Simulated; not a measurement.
## 1T (CdI2-type) NiTe₂ (model structure): interlayer binding energy by level of theory

No measured value is used here.

```csv
level (code),value (meV/Å²),cell (Å³/atom)
LDA,43.0,21.30
PBE,17.9,23.34
PBEsol,33.7,21.84
PBE-D4,57.8,21.88
rVV10,45.4,24.06
r²SCAN,18.6,23.37
r²SCAN+rVV10,38.8,22.64
```

Each level is taken at its own relaxed cell. The program's density-functional and Hartree–Fock values are scalar-relativistic unless marked +SOC, with PAW data made under PBE.

A model structure was made by putting elements into a prototype or built by hand; it is no filed structure, need not be a known phase, and can be a saddle point held by its symmetry.

The program is a first-principles code.
